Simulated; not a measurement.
## SiO2, pressure series

The reference is SiO2 (space group P3_221, No. 154; a = 4.866 Å, c = 5.365 Å).

Cell and atoms are relaxed at each pressure.

Calculations: unnamed code, LDA, PAW, cutoff 420 eV, spin-orbit coupling left out.

Candidates:
(a) pressure 30 GPa
(b) pressure 0.9 GPa
(c) pressure −1 GPa
(d) pressure 4.5 GPa

Base values:

- Band gap = 5.83 eV

Q: Order them by band gap, highest first.

A: (a) pressure 30 GPa (6.93 eV), (d) pressure 4.5 GPa (6.17 eV), (b) pressure 0.9 GPa (5.91 eV), (c) pressure −1 GPa (5.73 eV)

Load acts through the strain it causes; cell and atoms are relaxed under it. Stability against distortions was not tested. Competing high-pressure phases were not computed.
